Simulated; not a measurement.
## Si (diamond structure), cut as sphere centred on a ring, 82 Si atoms under an ending of 72 H atoms, 1.47 nm across

All values below come from PBE (plane waves to 420 eV, PAW).

k-points: zone centre alone; occupations: Fermi-Dirac, 0.020 eV; spin polarisation not allowed. No spin-orbit coupling.

 The relaxation kept the symmetry of its start, so a lower minimum of less symmetry isn't excluded.

Levels round the gap, from the highest filled one. The participation number counts the atoms that a level spreads over, the last column its weight on the outer atoms and the ending.

```
level              E (eV)  participation number  weight
-----------------  ------  --------------------  ------
filled, level 193       ?                    76    0.42
filled, level 194   -0.39                    76    0.42
filled, level 195   -0.30                    71    0.52
filled, level 196   -0.18                    99    0.58
filled, level 197   -0.18                    99    0.58
filled, level 198   -0.17                    56    0.33
filled, level 199   -0.17                    56    0.33
filled, level 200    0.00                    61    0.39
empty, level 201        ?                    71    0.41
empty, level 202     2.63                    64    0.39
empty, level 203     2.63                    64    0.39
empty, level 204     2.66                    70    0.39
empty, level 205     2.68                    66    0.40
empty, level 206     2.68                    66    0.40
empty, level 207     3.07                    70    0.48
empty, level 208        ?                   100    0.64
```

### Question
Complete the blanks.

### Answer

- empty, level 201, E (eV): 2.57
- empty, level 208, E (eV): 3.13
- filled, level 193, E (eV): -0.39
